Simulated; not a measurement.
Consider the strain energy of Zn, cell A over cell B. The value is E(A) − E(B), in meV per atom.

A: Zn (hcp, P6₃/mmc), 2 atoms in the cell, strained: lattice held at the given values, k-point mesh 19×19×10 on the run's own vectors.
```xyz
2
Lattice="2.7995 0.0000 0.0000 -1.3997 2.4244 0.0000 0.0000 0.0000 4.4791" Properties=species:S:1:pos:R:3 pbc="T T T"
Zn     0.0000     0.0000     0.0000
Zn     0.0000     1.6163     2.2396
```

B: Zn (hcp, P6₃/mmc), 2 atoms in the cell, strained: lattice held at the given values, k-point mesh 20×20×9 on the run's own vectors.
```
Zn
1.0
    2.66433     0.00000     0.00000
   -1.33217     2.30738     0.00000
    0.00000     0.00000     4.94500
Zn
2
Direct
  0.00000   0.00000   0.00000
  0.33333   0.66667   0.50000
```

Computed with an electronic-structure code (plane waves, PAW), the program's default PAW set, cutoff 420 eV, 500 eV for r2SCAN. The structures are at rest with PBE, within the held lattices; other levels are single points on them. Neutral cells; Fermi-Dirac smearing of at most 0.10 eV in the solids, energies taken to zero width. The lattices are those relaxed with PBE or held as stated, so at other levels the solids can be strained, which adds to the spread. A dispersion term (D3(BJ), or D4 for r2SCAN) was computed beside these levels and is taken off wherever the name lacks it. Nuclei at rest; no vibrational terms.

Q: What value does r2SCAN give?

A: 22 meV/atom for A less B, so Zn (hcp, P6₃/mmc) (B) lies lower.

Q: List the value at the remaining levels and say how far they part.

A: 
```
Method  value (meV/atom)  less r2SCAN
------  ----------------  -----------
PBE                   17           -5
```

The levels span 5 meV/atom, from PBE (17) to r2SCAN (22).

The program is a quantum-chemistry and plane-wave code.
